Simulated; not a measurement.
An input (plane-wave PAW DFT at the PBE level (420 eV), spin-orbit coupling left out):

Input:
```yaml
crystal:
  lattice:
    - [0, 3.1299926064, 3.0517427912]
    - [3.1299926064, 0, 3.0517427912]
    - [3.1299926064, 3.1299926064, 0]
  atoms:
    - { symbol: Hg, position: [0, 0, 0] }
    - { symbol: Se, position: [0.75, 0.75, 0.75] }
basis: { ecutwfc: 420, ecutrho_ratio: 4, xc_grid: 2, fft_grid_basis: typed }
kpoints: { mp_grid: { grid: [13, 13, 13] } }
hamiltonian:
  xc: pbe
  dispersion: none
  pseudopotentials: { kind: paw }
scf: { occupations: { method: fermi_dirac, width: 0.05 }, convergence: { dr2_threshold: 0.0000000002 } }
relax: { f_tol: 0.005, max_steps: 50 }
output: { forces: true, stress: true }
checkpoint: { write: state.ck, write_every: 1000 }
```

Task: Which symmetry and how many k-points will the program report, and about how many plane waves at Γ?

Result: Space group I-4m2 (ITA 119) with 8 operations, k-points 196 of 2197, and 1195 plane waves at Γ.

Task: And the final pressure?

Result: 1.14 GPa (compression positive).

The cells carry an imposed strain or load. Stability against distortions was not tested. The final runs are not spin-polarised. The cell was made from HgSe in the zinc blende structure (space group F-43m, No. 216) by this change: uniaxial strain ε_zz = −2.50 %.
